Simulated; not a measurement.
Unnamed-code run on a sheet of PbI2 (3 atoms in the cell): self-consistent single point.

Method of the run: PBEsol, harder PAW files (source: dft) made with PBE (plane waves; the unnamed code).

```
CELL_PARAMETERS angstrom
      4.48941     0.00000     0.00000
     -2.24471     3.88794     0.00000
      0.00000     0.00000    17.74221
ATOMIC_POSITIONS crystal
  Pb 0.00000 0.00000 0.50000
  I  0.33333 0.66667 0.60546
  I  0.66667 0.33333 0.39454
```

Reference input (self-consistent single point, DFT, PBEsol, plane waves, default PAW files made with PBE): basis.ecutwfc = 30.9 Ry; kpoints.mp_grid.grid = 7 7 1; hamiltonian.xc = pbesol; hamiltonian.pseudopotentials = {kind: paw} (the program's default PAW files); scf.occupations.method = methfessel_paxton; scf.occupations.width = 0.0147 Ry. This run's input differs from it in these lines:

Unnamed-code input:
```diff
@@ -9,4 +9,2 @@
     - { symbol: I, position: [0.666667, 0.333333, 0.394539] }
-basis:
-  ecutwfc: 30.9 Ry
 kpoints:
@@ -18,2 +16,3 @@
     kind: paw
+    source: dft
 scf:
```

Log, with long lists cut:

```
SCF iter   1: F=—  HF=-30012.141943 eV  |F-HF|=—  |Δ(HF+E_count)|=         —  Δρ=8.61e-3  dr2=5.79e-1  ethr=1.05e-3  ⟨swp⟩=1.0  Hψ=1467  notcnv=0
all-band conjugate gradients solve this SCF's bands
preconditioner: auto → Resta (q_TF=auto, 2.052 Å⁻¹)
SCF iter   2: F=—  HF=-30011.990312 eV  |F-HF|=—  |Δ(HF+E_count)|=   1.52e-1  S|Δr|=    0.00e0  Δρ=3.78e-3  dr2=6.39e-2  ethr=1.03e-3  ⟨swp⟩=3.0  Hψ=382  notcnv=0
   [... lines left out ...]
SCF iter   5: F=—  HF=-30011.981553 eV  |F-HF|=—  |Δ(HF+E_count)|=   2.37e-4  S|Δr|=    0.00e0  Δρ=1.33e-4  dr2=3.64e-5  ethr=1.57e-6  ⟨swp⟩=2.0  Hψ=316  notcnv=0
SCF iter   6: F=—  HF=-30011.981791 eV  |F-HF|=—  |Δ(HF+E_count)|=   2.39e-4  S|Δr|=    0.00e0  Δρ=1.89e-5  dr2=7.54e-7  ethr=6.50e-8  ⟨swp⟩=2.0  Hψ=333  notcnv=0
SCF iter   7: F=-30011.981792 eV  HF=-30011.981792 eV  |F-HF|=6.17e-8  |Δ(HF+E_count)|=   7.50e-7  S|Δr|=    0.00e0  Δρ=4.92e-6  dr2=6.10e-8  ethr=1.79e-10  ⟨swp⟩=12.1  Hψ=1496  notcnv=0
SCF 1 converged in 7 iterations: F = -30011.981792 eV  dr2 = 6.10e-8
Stability not checked (fill_not_monotonic)
Free energy (F): -30011.981792 eV
Internal energy: -30011.981792 eV  (E = F + TS)
E sigma→0 (E₀):  -30011.981792 eV
Fermi energy:    -0.278504 eV
--- Forces (eV/Å), atoms counted from 1 ---
  atom   1  Pb    -0.00000000     0.00000000     0.00000000
  atom   2  I      0.00000000    -0.00000000     0.07257652
  atom   3  I     -0.00000000     0.00000000    -0.07257652
--- Stress (GPa, compression-positive) ---
        0.220534       0.000000       0.000000
        0.000000       0.220534      -0.000000
        0.000000      -0.000000       0.140526
  P = ⅓ Tr σ = 0.1939 GPa (1.939 kbar)
  The stress holds the Pulay correction. Without it, at fixed plane waves, as pw.x and ABINIT print it: P = 0.1929 GPa
```

The run converged in 7 iterations. Against the reference run the largest force moves little (0.069 to 0.073 eV/Å) and the gap on the mesh hardly changes (2.485 to 2.487 eV). The full log also holds: “WARN basis.ecutwfc = 580 eV, the default”.

The starting cell was generated: these elements placed on a structure prototype, without a prior relaxation; it need not be a known phase or ordering of this composition. Its lattice was rescaled in the plane by a random factor within 2.5 % of one. Spin-orbit coupling is off.
